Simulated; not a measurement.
wurtzite ZnO, (10-10) cell, strained to AlN (held in plane at the lattice of AlN): strain -4.55 and -5.21 % in plane, +5.37 % along the normal after relaxing.

```yaml
crystal:
  lattice:
    - [3.13023, 0.00000, 0.00000]
    - [0.00000, 5.01815, 0.00000]
    - [0.00000, 0.00000, 5.98500]
  atoms:
    - { symbol: Zn, position: [0.00000, 0.99003, 0.99409] }
    - { symbol: O, position: [0.00000, 0.38597, 0.99031] }
    - { symbol: Zn, position: [0.50000, 0.49003, 0.17258] }
    - { symbol: O, position: [0.50000, 0.88597, 0.17636] }
    - { symbol: Zn, position: [0.50000, 0.99003, 0.49409] }
    - { symbol: O, position: [0.50000, 0.38597, 0.49031] }
    - { symbol: Zn, position: [0.00000, 0.49003, 0.67258] }
    - { symbol: O, position: [0.00000, 0.88597, 0.67636] }
```

Methods: PBE (plane waves to 420 eV, PAW); r2SCAN (plane waves to 500 eV, PAW); HSE06 (plane waves to 420 eV, PAW). Geometries and values that name no level are of the first. Spin–orbit coupling is left out; PBE gaps are too small against experiment. Its k-point mesh 10×6×5, Fermi–Dirac width 0.01 eV. HSE06 ran on meshes of its own (6×4×4); its edges and gaps are taken over the mesh and over extra points off it, mostly where PBE has its edges.

All levels ran on one geometry.

```json
[
 {"level": "PBE", "mesh": "10×6×5", "gap (eV)": "0.72", "valence edge over the mean potential (eV)": "3.66", "conduction edge (eV)": "4.39"},
 {"level": "r2SCAN", "mesh": "10×6×5", "gap (eV)": "1.16", "valence edge over the mean potential (eV)": "3.29", "conduction edge (eV)": "4.45"},
 {"level": "HSE06", "mesh": "6×4×4", "gap (eV)": "2.43", "valence edge over the mean potential (eV)": "2.38", "conduction edge (eV)": "4.81"}
]
```
